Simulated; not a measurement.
**PtSe2 (√7×√7) on MoSe2 (3×3), twisted by 40.9° (MoSe2 trigonal-prismatic (1H); PtSe2 octahedral (1T); layers strained to one cell)**

Computed with PBE+D3(BJ) (plane waves to 420 eV, PAW). No spin–orbit coupling; the runs are not spin-polarised; PBE gaps are too small against experiment. Its k-point mesh 3×3×1, Fermi–Dirac width 0.01 eV. A dipole correction is on.

```
Quantity                                                                                                           Value
---------------------------------------------------------------------------------------------------  -------------------
gap between facing atomic planes                                                                                  3.19 Å
step of the vacuum level across the stack (top less bottom)                                                     +0.10 eV
in-plane strain of PtSe2 against the same sheet relaxed alone                                                     +0.4 %
interaction energy of the frozen layers                                                                     -25.8 meV/Å²
interaction energy without the D3 term at this geometry                                                      +5.4 meV/Å²
PBE gap over the mesh and listed points off it                                                                   1.04 eV
valence and conduction edges under the vacuum level of the lower face                                   5.19 and 4.15 eV
valence and conduction offsets, upper less lower, from the shift of the potential inside the sheets   -0.32 and -0.43 eV
pair of offsets from the separate layers' vacuum levels                                               -0.41 and -0.52 eV
alignment                                                                                            type II (staggered)
```

```xyz
48
Lattice="9.8468 0.0000 0.0000 -4.9234 8.5276 0.0000 0.0000 0.0000 27.1600" Properties=species:S:1:pos:R:3 pbc="T T T"
Se     1.6302     0.9506     8.9864
Se     0.0015     3.7893     8.9916
Se    -1.6426     6.6317     8.9916
Se     4.9132     0.9407     8.9775
Se     3.2815     3.8023     8.9775
Se     1.6411     6.6343     8.9916
Se     8.2085     0.9365     8.9864
Se     6.5755     3.7846     8.9775
Se     4.9315     6.6405     8.9864
Mo    -0.0073     1.8949    10.6676
Mo    -1.6369     4.7346    10.6646
Mo    -3.2787     7.5865    10.6676
Mo     3.2735     1.9045    10.6476
Mo     1.6416     4.7427    10.6646
Mo    -0.0047     7.5779    10.6646
Mo     6.5607     1.8827    10.6476
Mo     4.9360     4.7404    10.6476
Mo     3.2860     7.5738    10.6676
Se     1.6382     0.9641    12.3398
Se     0.0027     3.7897    12.3469
Se    -1.6428     6.6304    12.3469
Se     4.9024     0.9547    12.3139
Se     3.2990     3.8046    12.3139
Se     1.6401     6.6351    12.3469
Se     8.1928     0.9367    12.3398
Se     6.5688     3.7683    12.3139
Se     4.9393     6.6268    12.3398
Se     0.0000     5.6851    15.5588
Se    -2.8023     8.1051    15.5383
Se     2.7949     3.2385    15.5617
Se     3.4970     6.9019    15.5383
Se     5.6448     0.8012    15.5617
Se     6.3306     4.4879    15.5617
Se    -0.6947     2.0482    15.5383
Pt    -2.1094     6.0946    16.8746
Pt     0.0000     0.0000    16.8326
Pt     0.7000     3.6535    16.8746
Pt     1.4093     7.3071    16.8746
Pt     3.5185     1.2118    16.8553
Pt     4.2136     4.8746    16.8553
Pt     7.0381     2.4412    16.8553
Se    -0.7014     7.7198    18.1919
Se     1.4046     1.6092    18.1683
Se     2.1128     5.2752    18.1919
Se     7.7510     0.4118    18.1683
Se     4.9234     2.8425    18.1703
Se     5.6147     6.5066    18.1683
Se    -1.4114     4.0603    18.1919
```
